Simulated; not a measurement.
Start of a relaxation of rock-salt MgO (0 0 1) on 3C silicon carbide (0 0 1) (film strained to the substrate, started from cuts of the bulks and a machine-learned relaxation; slabs C6Si5 and Mg6O6, which can lie off the formulas), prepared with a machine-learned potential:

```
CELL_PARAMETERS angstrom
      3.09713     0.00000     0.01702
      0.00000     3.09713     0.01615
      0.13437    -0.12528    24.38194
ATOMIC_POSITIONS crystal
  C  0.13405 0.50528 0.12001
  C  0.62683 0.00388 0.02757
  C  0.11069 0.50411 0.29948
  C  0.61882 0.00555 0.20968
  C  0.11560 0.50144 0.48065
  C  0.61261 0.00267 0.38876
  Si 0.12339 0.00535 0.16513
  Si 0.64189 0.50475 0.07459
  Si 0.11427 0.00395 0.34390
  Si 0.61411 0.50553 0.25459
  Si 0.61369 0.50240 0.43415
  Mg 0.31554 0.49557 0.62702
  Mg 0.80780 0.99961 0.53379
  Mg 0.31310 0.49348 0.79792
  Mg 0.81813 0.99436 0.71158
  Mg 0.25957 0.49587 0.97482
  Mg 0.79616 0.99379 0.88232
  O  0.81428 0.99616 0.62566
  O  0.31279 0.49888 0.54487
  O  0.81411 0.99349 0.79785
  O  0.31829 0.49442 0.71264
  O  0.80321 0.99354 0.96476
  O  0.30105 0.49401 0.88516
```

These are PBE (plane waves to 420 eV, PAW) values and carry that method's errors. No spin–orbit coupling; the runs are not spin-polarised. Its k-point mesh 7×7×1, Fermi–Dirac width 0.05 eV.

Held fixed: cell quantities a, b, gamma; free forces relaxed under 0.04 eV/Å.

### Question
What does it relax into, and how much energy is released?

### Answer
The energy falls by 0.912 eV, and the end has space group C2.

```
CELL_PARAMETERS angstrom
      3.09713     0.00008    -0.01646
      0.00000     3.09717    -0.00078
     -0.12845    -0.25785    24.24993
ATOMIC_POSITIONS crystal
  C  0.18339 0.50754 0.11927
  C  0.59550 0.99955 0.02895
  C  0.20149 0.52309 0.29979
  C  0.69385 0.01524 0.20949
  C  0.21694 0.62159 0.48034
  C  0.70927 0.03373 0.39002
  Si 0.19001 0.01138 0.16439
  Si 0.67628 0.50345 0.07371
  Si 0.20531 0.02702 0.34489
  Si 0.69768 0.51909 0.25464
  Si 0.71307 0.54108 0.43559
  Mg 0.22927 0.46782 0.62606
  Mg 0.72170 0.96501 0.53575
  Mg 0.24410 0.47992 0.79780
  Mg 0.73678 0.97251 0.71150
  Mg 0.25199 0.49519 0.97355
  Mg 0.74836 0.98741 0.88327
  O  0.72968 0.96348 0.62505
  O  0.22235 0.41958 0.54139
  O  0.74446 0.97991 0.79758
  O  0.23700 0.47247 0.71171
  O  0.79780 0.99465 0.96790
  O  0.25370 0.48737 0.88425
```
